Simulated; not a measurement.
Registries of CaF2-ML on CaF2-ML (CaF2-ML a predicted or substrate-bound sheet, here free); energies are over the lowest registry tried, which need not be among these:

A. parallel, shifted by (1/3,2/3); facing atoms over hollows or bridges
B. parallel, shifted by (2/3,1/3); facing F atop F
C. antiparallel, no shift; facing F atop F
D. parallel, no shift; facing atoms over hollows or bridges
E. antiparallel, shifted by (1/3,2/3); facing atoms over hollows or bridges

Methods: PBE+D3(BJ) (plane waves to 420 eV, PAW); PBE (plane waves to 420 eV, PAW); r2SCAN (plane waves to 500 eV, PAW). Geometries and values that name no level are of the first. Scalar-relativistic, without spin–orbit coupling; PBE gaps are too small against experiment. A dipole correction is on.

Q: Order them by energy over the lowest registry, lowest first.

A: A (0.0 meV/Å²), E (16.3 meV/Å²), D (27.2 meV/Å²), B (32.4 meV/Å²), C (32.8 meV/Å²)
